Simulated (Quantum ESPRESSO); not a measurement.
# Quantum ESPRESSO run on Mg6NbSi (Amm2, 8 atoms in the cell): self-consistent single point

Level of theory: LDA (PZ), GBRV 1.5 ultrasoft (LDA) pseudopotentials (plane waves; Quantum ESPRESSO).

Input:

```fortran
&control
 calculation = 'scf'
 prefix = 'Mg6NbSi'
 outdir = './tmp'
 pseudo_dir = './'
 verbosity = 'high'
 tprnfor = .true.
 tstress = .true.
/
&system
 ibrav = 0
 celldm(1) = 9.5797398217
 nat = 8
 ntyp = 3
 ecutwfc = 40
 ecutrho = 320
 occupations = 'smearing'
 smearing = 'gaussian'
 degauss = 0.0036749
/
&electrons
 conv_thr = 1e-10
 mixing_beta = 0.7
/
ATOMIC_SPECIES
Mg    24.3050  mg_lda_v1.4.uspp.F.UPF
Nb    92.9064  nb_lda_v1.uspp.F.UPF
Si    28.0850  si_lda_v1.uspp.F.UPF
ATOMIC_POSITIONS crystal
Mg    0.5000000000    0.6744200000    0.1719800000
Mg    0.5000000000    0.1719800000    0.6744200000
Mg    0.0000000000    0.8253600000    0.3365600000
Mg    0.0000000000    0.3365600000    0.8253600000
Mg    0.0000000000    0.3221000000    0.3221000000
Mg    0.0000000000    0.8251900000    0.8251900000
Nb    0.5000000000    0.6754800000    0.6754800000
Si    0.5000000000    0.1689100000    0.1689100000
K_POINTS automatic
4 4 4  0 0 0
CELL_PARAMETERS alat
   1.0000000000     0.0000000000     0.0000000000
   0.0000000000     0.5668464388     1.0743384793
   0.0000000000    -0.5668464388     1.0743384793
```

Output (repeated stretches shortened):

```
     Message from routine setup:
     using ibrav=0 with symmetry is DISCOURAGED, use correct ibrav instead
     G-vector sticks info
     --------------------
     sticks:   dense  smooth     PW     G-vecs:    dense   smooth      PW
     Sum        2837    1433    421               103407    36659    5905

     bravais-lattice index     =            0
     lattice parameter (alat)  =       9.5797  a.u.
     unit-cell volume          =    1070.7737 (a.u.)^3
     number of atoms/cell      =            8
     number of atomic types    =            3
     number of electrons       =        77.00
     number of Kohn-Sham states=           47
     kinetic-energy cutoff     =      40.0000  Ry
     charge density cutoff     =     320.0000  Ry
     scf convergence threshold =      1.0E-10
     mixing beta               =       0.7000
     number of iterations used =            8  plain     mixing
     Exchange-correlation= SLA  PZ   NOGX NOGC
                           (   1   1   0   0   0   0   0)

     crystal axes: (cart. coord. in units of alat)
               a(1) = (   1.000000   0.000000   0.000000 )
               a(2) = (   0.000000   0.566846   1.074338 )
               a(3) = (   0.000000  -0.566846   1.074338 )

     reciprocal axes: (cart. coord. in units 2 pi/alat)
               b(1) = (  1.000000  0.000000 -0.000000 )
               b(2) = ( -0.000000  0.882073  0.465403 )
               b(3) = (  0.000000 -0.882073  0.465403 )

     ./mg_lda_v1.4.uspp.F.UPF
     Pseudo is Ultrasoft, Zval = 10.0
     Using radial grid of  821 points,  7 beta functions with:
     Q(r) pseudized with  8 coefficients,  rinner =    1.200   1.200   1.200
                                                       1.200   1.200

     ./nb_lda_v1.uspp.F.UPF
     Pseudo is Ultrasoft + core correction, Zval = 13.0
     Using radial grid of  887 points,  6 beta functions with:
   [... lines left out ...]
         1        Mg     tau(   1) = (  0.5000000  0.6744200  0.1719800  )
         2        Mg     tau(   2) = (  0.5000000  0.1719800  0.6744200  )
         3        Mg     tau(   3) = (  0.0000000  0.8253600  0.3365600  )
         4        Mg     tau(   4) = (  0.0000000  0.3365600  0.8253600  )
         5        Mg     tau(   5) = (  0.0000000  0.3221000  0.3221000  )
         6        Mg     tau(   6) = (  0.0000000  0.8251900  0.8251900  )
         7        Nb     tau(   7) = (  0.5000000  0.6754800  0.6754800  )
         8        Si     tau(   8) = (  0.5000000  0.1689100  0.1689100  )

     number of k points=    21  Gaussian smearing, width (Ry)=  0.0037
                       cart. coord. in units 2pi/alat
        k(    1) = (   0.0000000   0.0000000   0.0000000), wk =   0.0312500
        k(    2) = (   0.0000000  -0.2205183   0.1163507), wk =   0.1250000
        k(    3) = (   0.0000000   0.4410366  -0.2327013), wk =   0.0625000
   [... 18 lines left out ...]

     Dense  grid:   103407 G-vectors     FFT dimensions: (  60,  72,  72)

     Smooth grid:    36659 G-vectors     FFT dimensions: (  40,  48,  48)

     Initial potential from superposition of free atoms

     starting charge      75.1960, renormalised to      77.0000
     Self-consistent Calculation

     iteration #  1     ecut=    40.00 Ry     beta= 0.70
     Davidson diagonalization with overlap

---- Real-time Memory Report at c_bands before calling an iterative solver
           417 MiB given to the printing process from OS
           148 MiB allocation reported by mallinfo(arena+hblkhd)
------------------
     ethr =  1.00E-02,  avg # of iterations =  5.8

     total energy              =    -877.22667698 Ry
     estimated scf accuracy    <       1.62412436 Ry

     iteration #  2     ecut=    40.00 Ry     beta= 0.70
     Davidson diagonalization with overlap

---- Real-time Memory Report at c_bands before calling an iterative solver
           508 MiB given to the printing process from OS
           188 MiB allocation reported by mallinfo(arena+hblkhd)
------------------
     ethr =  2.11E-03,  avg # of iterations =  4.3

     total energy              =    -876.02459139 Ry
     estimated scf accuracy    <      15.23240995 Ry

     iteration #  3     ecut=    40.00 Ry     beta= 0.70
   [... lines left out ...]
------------------
     ethr =  2.11E-03,  avg # of iterations =  3.9

     total energy              =    -877.91210230 Ry
     estimated scf accuracy    <       0.89894104 Ry

   [... 8 blocks of this kind left out ...]

     iteration # 12     ecut=    40.00 Ry     beta= 0.70
     Davidson diagonalization with overlap

---- Real-time Memory Report at c_bands before calling an iterative solver
           519 MiB given to the printing process from OS
           197 MiB allocation reported by mallinfo(arena+hblkhd)
------------------
     ethr =  1.49E-11,  avg # of iterations =  2.1

     total energy              =    -878.01419588 Ry
     estimated scf accuracy    <          8.6E-10 Ry

     iteration # 13     ecut=    40.00 Ry     beta= 0.70
     Davidson diagonalization with overlap

---- Real-time Memory Report at c_bands before calling an iterative solver
           519 MiB given to the printing process from OS
           197 MiB allocation reported by mallinfo(arena+hblkhd)
------------------
     ethr =  1.11E-12,  avg # of iterations =  2.8
     End of self-consistent calculation

          k = 0.0000 0.0000 0.0000 (  4585 PWs)   bands (ev):

   -67.9018 -67.3917 -67.3869 -67.3818 -67.3772 -67.1338 -47.1389 -35.3489
   -35.3385 -35.3325 -34.8716 -34.8660 -34.8419 -34.8383 -34.8382 -34.8324
   -34.8241 -34.8085 -34.8066 -34.8031 -34.7892 -34.7716 -34.6066 -34.5699
   -34.5508 -23.3365 -23.2345 -23.1793  -1.1653   2.4826   4.3358   4.7069
     5.0182   5.1151   5.2223   5.9735   6.4361   7.1156   7.1183   8.2109
     8.4874   8.6162   9.1481   9.9457  10.3007  10.5317  10.6346

     occupation numbers
     1.0000   1.0000   1.0000   1.0000   1.0000   1.0000   1.0000   1.0000
     1.0000   1.0000   1.0000   1.0000   1.0000   1.0000   1.0000   1.0000
     1.0000   1.0000   1.0000   1.0000   1.0000   1.0000   1.0000   1.0000
     1.0000   1.0000   1.0000   1.0000   1.0000   1.0000   1.0000   1.0000
     1.0000   1.0000   1.0000   1.0000   1.0000   1.0000   1.0000   0.0000
     0.0000   0.0000   0.0000   0.0000   0.0000   0.0000   0.0000

          k = 0.0000-0.2205 0.1164 (  4592 PWs)   bands (ev):

   -67.9018 -67.3911 -67.3876 -67.3811 -67.3778 -67.1338 -47.1389 -35.3483
   -35.3384 -35.3325 -34.8651 -34.8592 -34.8438 -34.8374 -34.8361 -34.8332
   -34.8293 -34.8131 -34.8078 -34.8039 -34.7874 -34.7752 -34.6072 -34.5701
   -34.5508 -23.3370 -23.2348 -23.1792  -0.8996   2.1879   3.7336   3.8786
     5.0000   5.0094   5.6714   6.6636   6.9261   7.2848   7.3090   7.7580
     8.6848   8.7509   9.4697   9.6908   9.8112  10.7435  10.8065

     occupation numbers
     1.0000   1.0000   1.0000   1.0000   1.0000   1.0000   1.0000   1.0000
     1.0000   1.0000   1.0000   1.0000   1.0000   1.0000   1.0000   1.0000
     1.0000   1.0000   1.0000   1.0000   1.0000   1.0000   1.0000   1.0000
     1.0000   1.0000   1.0000   1.0000   1.0000   1.0000   1.0000   1.0000
     1.0000   1.0000   1.0000   1.0000   1.0000   1.0000   1.0000   0.0000
     0.0000   0.0000   0.0000   0.0000   0.0000   0.0000   0.0000

   [... 19 blocks of this kind left out ...]

     the Fermi energy is     7.5254 ev

!    total energy              =    -878.01419588 Ry
   [... lines left out ...]

     The total energy is F=E-TS. E is the sum of the following terms:
     one-electron contribution =    -645.50457123 Ry
     hartree contribution      =     317.61790725 Ry
     xc contribution           =    -121.08118365 Ry
     ewald contribution        =    -429.04576256 Ry

     convergence has been achieved in  13 iterations

     Forces acting on atoms (cartesian axes, Ry/au):

     atom    1 type  1   force =     0.00000000   -0.00100753    0.00027281
     atom    2 type  1   force =     0.00000000    0.00100753    0.00027281
     atom    3 type  1   force =     0.00000000   -0.00532925    0.00286169
     atom    4 type  1   force =     0.00000000    0.00532925    0.00286169
     atom    5 type  1   force =     0.00000000    0.00000000   -0.00192568
     atom    6 type  1   force =     0.00000000    0.00000000   -0.00578278
     atom    7 type  2   force =     0.00000000    0.00000000    0.00080129
     atom    8 type  3   force =     0.00000000    0.00000000    0.00063818

     Total force =     0.010656     Total SCF correction =     0.000027

          total   stress  (Ry/bohr**3)                   (kbar)     P=      -35.77
  -0.00029376   0.00000000   0.00000000          -43.21        0.00        0.00
   0.00000000  -0.00018275   0.00000000            0.00      -26.88        0.00
   0.00000000   0.00000000  -0.00025306            0.00        0.00      -37.23

   JOB DONE.
```

The run converged in 13 iterations.

The starting cell comes from a database of computed structures (which also holds hypothetical and non-ambient phases and stackings), without a prior relaxation at this level. Spin polarisation is off. With a pressure of about -4 GPa the cell is away from its equilibrium volume at this level.

Cost on one core of a shared machine: roughly 4 min.
